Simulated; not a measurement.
## (GaN)4/(InN)5 zinc blende (111) superlattice on InN (GaN and InN held in this type, which need not be the stable form)

A (111) superlattice of 4 double layers of GaN and 5 of InN (both in the zinc blende type), in-plane lattice that of InN; the cell holds Ga4N9In5 (GaN and InN held in this type, which need not be the stable form).

Method: PBE (plane waves to 420 eV, PAW). Scalar-relativistic, without spin–orbit coupling; PBE gaps are too small against experiment. Its k-point mesh 12×12×2, Fermi–Dirac width 0.01 eV.

- period = 24.68 Å
- in-plane lattice vector = 3.570 Å
- strain of bulk GaN held on this lattice, in plane and along the normal = +11.00 %, then -3.69 %
- PBE gap of the superlattice over the mesh and listed points off it = under 0.05 eV, a closing that PBE's small gaps can cause
- slope of the mean potential energy in GaN = -2.8 MV/cm × e
- slope of the mean potential energy in InN = +2.0 MV/cm × e

```xyz
18
Lattice="3.5700 0.0000 0.0000 -1.7850 3.0917 0.0000 0.0000 0.0000 24.6832" Properties=species:S:1:pos:R:3 pbc="T T T"
Ga     0.0000     0.0000    -0.1509
N      0.0000     0.0000     1.8122
Ga     0.0000     2.0612     2.3758
N      0.0000     2.0612     4.3387
Ga     1.7850     1.0306     4.9033
N      1.7850     1.0306     6.8665
Ga     0.0000     0.0000     7.4294
N      0.0000     0.0000     9.3784
In     0.0000     2.0612    10.1045
N      0.0000     2.0612    12.2834
In     1.7850     1.0306    13.0204
N      1.7850     1.0306    15.2005
In     0.0000     0.0000    15.9371
N      0.0000     0.0000    18.1173
In     0.0000     2.0612    18.8540
N      0.0000     2.0612    21.0331
In     1.7850     1.0306    21.7723
N      1.7850     1.0306    23.9707
```
